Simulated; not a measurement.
A structure of monoclinic HfO2 with two Sc and one O vacancy, 48 sites off equilibrium:

```
CELL_PARAMETERS angstrom
     10.32305     0.00000     0.00000
      0.00000    10.42402     0.00000
     -0.89830     0.00000     5.27654
ATOMIC_POSITIONS crystal
  Sc 0.15380 0.22041 0.71302
  Hf 0.13772 0.72650 0.70165
  Hf 0.63881 0.22747 0.70613
  Hf 0.63174 0.73327 0.70200
  Hf 0.36180 0.27084 0.29428
  Hf 0.35784 0.77195 0.28893
  Sc 0.86006 0.25966 0.26764
  Hf 0.86337 0.77485 0.29746
  Hf 0.36231 0.47835 0.79310
  Hf 0.36105 0.97847 0.79578
  Hf 0.84998 0.49260 0.81358
  Hf 0.86353 0.98145 0.79263
  Hf 0.13377 0.02855 0.21155
  Hf 0.13599 0.51579 0.19937
  Hf 0.63677 0.02202 0.20467
  Hf 0.63631 0.51903 0.21364
  O  0.02991 0.09544 0.86179
  O  0.03188 0.57551 0.82754
  O  0.53292 0.08689 0.84645
  O  0.53596 0.58715 0.85603
  O  0.46810 0.41460 0.15694
  O  0.46656 0.91264 0.15040
  O  0.96717 0.40541 0.12781
  O  0.96455 0.91739 0.15569
  O  0.46766 0.33792 0.64969
  O  0.46277 0.83774 0.64671
  O  0.96627 0.83478 0.65299
  O  0.03534 0.16856 0.37174
  O  0.03230 0.66212 0.33802
  O  0.53734 0.16848 0.34533
  O  0.53010 0.66374 0.34917
  O  0.22908 0.37075 0.97530
  O  0.22393 0.86970 0.97009
  O  0.71641 0.37414 0.97913
  O  0.72585 0.87027 0.97282
  O  0.27774 0.12443 0.03030
  O  0.27014 0.62714 0.02342
  O  0.77117 0.12545 0.01352
  O  0.77480 0.62732 0.03189
  O  0.28140 0.11951 0.52451
  O  0.27543 0.62208 0.52713
  O  0.77390 0.11962 0.52180
  O  0.77031 0.62755 0.52909
  O  0.22602 0.38007 0.47318
  O  0.22167 0.87777 0.47098
  O  0.75800 0.37985 0.50138
  O  0.72399 0.87906 0.47223
```

Method: PBE (plane waves to 420 eV, PAW). Spin–orbit coupling is left out. Its k-point mesh 2×2×4, Fermi–Dirac width 0.01 eV.

### Question
What forces act on the atoms (eV/Å, in the order given), and what is the pressure?

### Answer
```tsv
atom	Fx	Fy	Fz
Sc1	0.355	-0.218	0.092
Hf2	0.122	0.183	0.169
Hf3	0.112	0.105	0.121
Hf4	0.078	0.049	0.279
Hf5	-0.106	0.024	-0.230
Hf6	-0.123	0.012	-0.171
Sc7	-0.229	-0.095	-0.195
Hf8	-0.131	-0.094	-0.288
Hf9	0.003	0.040	-0.196
Hf10	-0.139	-0.014	-0.224
Hf11	-0.216	0.234	0.093
Hf12	-0.055	-0.039	-0.195
Hf13	0.044	-0.044	0.188
Hf14	0.180	-0.025	0.201
Hf15	0.056	-0.103	0.209
Hf16	0.176	0.059	0.205
O17	-0.030	0.157	-0.109
O18	-0.110	-0.222	-0.094
O19	-0.128	-0.070	0.004
O20	-0.168	-0.028	-0.014
O21	0.042	-0.002	-0.024
O22	0.103	0.063	0.029
O23	0.023	-0.155	-0.041
O24	0.118	0.045	-0.017
O25	0.191	-0.043	0.033
O26	0.134	-0.067	-0.016
O27	0.097	0.002	0.048
O28	-0.223	0.256	0.205
O29	-0.074	-0.008	-0.021
O30	-0.133	0.023	-0.007
O31	-0.083	-0.035	-0.059
O32	-0.170	-0.149	-0.021
O33	-0.124	-0.047	0.120
O34	-0.008	-0.156	-0.013
O35	-0.081	0.005	0.064
O36	0.106	0.097	-0.059
O37	0.103	0.040	-0.072
O38	0.171	0.209	0.042
O39	0.151	0.087	-0.087
O40	-0.069	0.073	0.022
O41	0.084	-0.063	-0.140
O42	0.164	0.051	-0.092
O43	0.063	-0.160	-0.089
O44	-0.217	-0.020	0.149
O45	-0.146	0.083	0.087
O46	0.191	-0.154	0.037
O47	-0.105	0.114	0.077
```

Pressure: -0.14 GPa.
